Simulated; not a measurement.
The reference is AlP in the zinc blende structure (space group F-43m, No. 216; a = 5.508 Å). Axes: x, y, z lie along the cube axes.

Now apply this change: the symmetric strain tensor [0.0004 -0.0083 -0.0059; -0.0083 -0.0080 -0.0040; -0.0059 -0.0040 -0.0025]; the atoms relax in the strained cell.

Levels (PAW): PBE (420 eV, no SOC); r2SCAN (500 eV, without spin-orbit coupling); HSE06 (420 eV, spin-orbit coupling left out); PBE+SOC (420 eV, noncollinear with spin-orbit coupling).

One geometry, relaxed with PBE, under each level:

The valence-band top lists the three highest levels at Γ (Kramers pairs under SOC), from the VBM.

| level | band gap | lowest conduction level above the VBM at special points | valence-band top at Γ | pressure |
|---|---|---|---|---|
| PBE | 1.48 eV | V 1.48 eV; T 1.50 eV; U 1.53 eV; R 2.50 eV | 0.00, -0.13, -0.17 eV | 0.86 GPa |
| r2SCAN | 1.80 eV | V 1.80 eV; T 1.82 eV; U 1.85 eV; R 2.99 eV | – | -0.51 GPa |
| HSE06 | 2.16 eV | V 2.16 eV; T 2.18 eV; U 2.21 eV; Γ 3.97 eV | – | – |
| PBE+SOC | 1.47 eV | V 1.47 eV; T 1.50 eV; U 1.52 eV; R 2.50 eV | 0.00, -0.12, -0.19 eV | 0.86 GPa |

Single points use the geometry relaxed with PBE. Their cutoffs differ, which shifts pressures a little. The hybrid gap comes from the SCF mesh plus the semilocal run's edge points and a few special points and is an upper bound. Differences between runs with and without spin-orbit coupling are approximate. No phonon test of stability was made. Labels are those of the standard path for the cell's own space group. R is not listed for HSE06, so the Γ level there need not be the next one above U.
